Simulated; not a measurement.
Input for Y-slab alone, frozen as in the stack:

Input:
```yaml
crystal:
  lattice:
    - [3.706733287, 0.0, 0.0]
    - [-1.853366643, 3.210125191, 0.0]
    - [0.0, 0.0, 31.95]
  atoms:
    - { symbol: Y, position: [0.666666667, 0.333333333, 0.446267496] }
    - { symbol: Y, position: [0.333333333, 0.666666667, 0.53260924] }
    - { symbol: Y, position: [0.666666667, 0.333333333, 0.619555143] }
    - { symbol: Y, position: [0.333333333, 0.666666667, 0.70456065] }
  symmetry: { detect: true }
basis:
  ecutwfc: 420
  ecutrho_ratio: 4
  xc_grid: 2
kpoints:
  mp_grid: { grid: [15, 15, 1] }
hamiltonian:
  xc: pbe
  dispersion: d3bj
  pseudopotentials: { kind: paw }
scf:
  n_extra_bands: 15
  occupations: { method: fermi_dirac, width: 0.05 }
output:
  forces: true
  eigenvalues: true
efield:
  axis: 3
  dipole_correction: true
```

These are PBE+D3(BJ) (plane waves to 420 eV, PAW) values and carry that method's errors. Scalar-relativistic, without spin–orbit coupling. Its k-point mesh 15×15×1, Fermi–Dirac width 0.05 eV. A dipole correction is on.

Q: What does the end of the output print (band table and long remarks left out, numbers rounded to eight decimals)?

A: 
```
SCF converged after 8 iterations
Free energy (F): -15394.219767 eV
Harris-Foulkes:  -15394.219767 eV  (|F-HF|=4.24e-9)
Internal energy: -15394.132402 eV  (E = F + TS)
E sigma→0 (E₀):  -15394.176085 eV
Entropy (-TS):   -0.087365 eV (-21.841 meV/atom)
Fermi energy:    1.225426 eV
Dipole field:    D = 0.000125 V/Å  (p = 0.000262 e·Å, saw-weighted, corrected)
Work function:   Φ+ = 3.2281 eV   Φ− = 3.2321 eV
Levels:          The Fermi level and band energies are counted from a zero that moves with the ramp; work functions are not
--- Per-component energies (eV) ---
  E_band       = -849.793620
  E_kinetic    = 1214.841048
  E_local      = -36868.018270  (includes V_loc(G=0)·N_el)
  E_nonlocal   = 200.839046
  E_hartree    = 17803.220006
  E_xc         = -689.308775
  E_vxc        = -790.861730  (∫ρ·V_xc dr)
  E_paw        = -11301.407907  (= ΣΔE_a)
  E_vpaw       = -213.080296  (= ΣTr[D̂ρ^β])
  E_aug_tail   = 0.000012  (compensation charges beyond the density's cutoff)
  E_efield     = 0.000000  (sawtooth field / dipole correction)
  E_vefield    = -0.000059  (∫n·V_field dr)
  E_ewald      = 14246.714872
  E_disp       = -1.012433  (pairwise vdW)
  E_smearing   = -0.087365  (= −TS)
  E_closure    = 0.000000  (closes the sum)
  Σ components = -15394.219767   (vs F -15394.219767, Δ=0.00e0)
--- Forces (eV/Å), atoms counted from 1 ---
  atom   1  Y      0.00000000    0.00000000     0.08412912
  atom   2  Y     0.00000000     0.00000000    -0.13019213
  atom   3  Y      0.00000000    0.00000000     0.03978323
  atom   4  Y      0.00000000     0.00000000     0.00626885
  max |Σ_I F_I| component: 1.09e-5 eV/Å
```

Cost: roughly 21 core-seconds.
